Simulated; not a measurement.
Phonon-limited transport in NbSb2 (C2/m)

Consider the following.

```xyz
6
Lattice="5.1145 -1.8074 0.0094 5.1145 1.8074 0.0094 -4.1726 0.0000 7.1866" Properties=species:S:1:pos:R:3 pbc="T T T"
Nb     5.2986     0.0000     5.8389
Nb     0.7579     0.0000     1.3666
Sb     2.3850     0.0000     6.3855
Sb     3.6715     0.0000     0.8199
Sb    -0.7152     0.0000     3.8507
Sb     6.7716     0.0000     3.3547
```

The numbers are results of PBEsol, DFPT electron-phonon coupling, linearised Boltzmann equation (plane waves, PAW, scalar-relativistic), not measurements. How the cell was made: relaxed with this functional, without spin-orbit coupling.

The resistivity at 600 K is 101 (x), 90 (y), 86 (z) μΩ·cm.

A metal at this level (no band gap). Only scattering by harmonic phonons is included (no impurities, grain boundaries, electron-electron scattering or thermal expansion). Spin-orbit coupling is left out. Values near or above 100 μΩ·cm, or paths under about 2 nm, lie near resistivity saturation, where the Boltzmann equation overshoots. Few carriers conduct, so the values hang on small band overlaps. Halving the electron mesh (24x24x12) moves the resistivity by up to about 15 % at 600 K, so it is not converged in the mesh. Smearing 0.20 eV; phonons on a 4x4x2 q mesh, which this run doesn't test.

Formula and space group known from diffraction (Crystallography Open Database), not checked to be the room-temperature form: NbSb2 (C2/m).
